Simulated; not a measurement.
The parent structure is WC (space group P-6m2, No. 187; a = 2.922 Å, c = 2.846 Å; relaxed with 0.1 eV smearing). Axes: x lies along a and z along c of the hexagonal cell.

It is then changed as follows: the cell is stretched by 2.00 % along x with no lateral relaxation, atoms relaxed at fixed cell.

Levels (PAW): PBE (420 eV, without spin-orbit coupling); r2SCAN (500 eV, no SOC).

The geometry is relaxed with PBE.

| Item | Value |
|---|---|
| PBE pressure | -6.9 GPa |

Task: How does going to r2SCAN change the pressure?

Result: The pressure falls by 4.2 GPa, from -6.9 GPa to -11.1 GPa.

Single points use the geometry relaxed with PBE. Their cutoffs differ, which shifts pressures a little. The cells carry an imposed strain or load. Whether these cells are dynamically stable was not tested. All final runs are without spin polarisation.
